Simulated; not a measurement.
## Static dielectric constant of tetragonal perovskite PbTiO₃ at several levels of theory

No measured value is used here.

| level (code) | value | cell (Å³/atom) |
|---|---|---|
| PBE | (withheld) | 14.10 |
| PBEsol | 61.7 | 12.71 |
| r²SCAN | 40.0 | 13.25 |

Question: Complete the blanks.

Answer: 
- PBE, value: 32.6

For crystals that are not cubic the mean over three axes is given.  Density-functional levels without +SOC have no spin–orbit coupling. Each level is taken at its own relaxed cell. Cutoffs and k meshes differ between the levels. The program's density-functional and Hartree–Fock values are scalar-relativistic unless marked +SOC, with PAW data made under PBE.
